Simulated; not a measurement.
Migration barriers of vacancies in metallic hosts: PBE bands (plane waves to 420 eV, PAW, climbing-image NEB) beside r2SCAN single points (500 eV) at the PBE geometries. Forward barriers of single hops from the lowest site run, static nuclei, no finite-size correction. Convergence with k-mesh and cell size is not shown: in metals, meshes and cells this small can shift a barrier by as much as the two functionals differ, so the values hold for the listed settings. The rows are a random draw from the bands that converged and passed our checks of state and shape. Saddle orders were checked for a part of the study's bands only and are not shown. Vacancies start on their lattice site; split forms were not set up. Spin-orbit coupling is left out.

```tsv
Defect	Route	Hop (Å), direction in the unit cell	End over start, densest mesh run (eV)	Cell and PBE mesh	r2SCAN k-points	PBE (eV)	r2SCAN (eV)
Cu vacancy in fcc Cu, charge 0	a nearby Cu jumps into the vacancy	2.52 along (0.00, 0.49, -0.49)	0.00	32 sites, 2×2×2 shifted	same mesh	0.61	0.59
Os vacancy in hcp Os, charge 0	a nearby Os jumps into the vacancy	2.66 along (0.64, 0.32, 0.50)	0.00	36 sites, 2×2×2 shifted along c	same mesh	3.19	3.20
In vacancy in tetragonal indium, charge 0	a nearby In jumps into the vacancy	3.14 along (-0.48, -0.47, 0.45)	0.00	36 sites, 2×2×2 shifted	same mesh	0.18	(withheld)
Rh vacancy in fcc Rh, charge 0	a nearby Rh jumps into the vacancy	2.67 along (0.00, 0.49, -0.49)	0.00	32 sites, 3×3×3 shifted	same mesh	1.75	1.73
W vacancy in bcc W, charge 0	a nearby W jumps into the vacancy	2.69 along (-0.49, -0.49, 0.48)	0.00	36 sites, 2×2×3 shifted	same mesh	1.57	1.73
Pd vacancy in fcc Pd, charge 0	a nearby Pd jumps into the vacancy	2.69 along (0.00, 0.48, -0.48)	0.00	32 sites, 2×2×2 shifted	same mesh	1.05	(withheld)
Be vacancy in hcp Be, charge 0	a nearby Be jumps into the vacancy	2.26 along (0.00, -1.00, 0.00)	0.00	36 sites, 5×5×4 shifted along c	same mesh	0.73	0.82
Pt vacancy in fcc Pt, charge 0	a nearby Pt jumps into the vacancy	2.67 along (0.00, 0.48, -0.48)	0.00	32 sites, 2×2×2 shifted	same mesh	1.22	1.08
```

Question: What belongs in the gaps?

Answer: 
- In vacancy in tetragonal indium, charge 0, r2SCAN (eV): 0.13
- Pd vacancy in fcc Pd, charge 0, r2SCAN (eV): 0.97
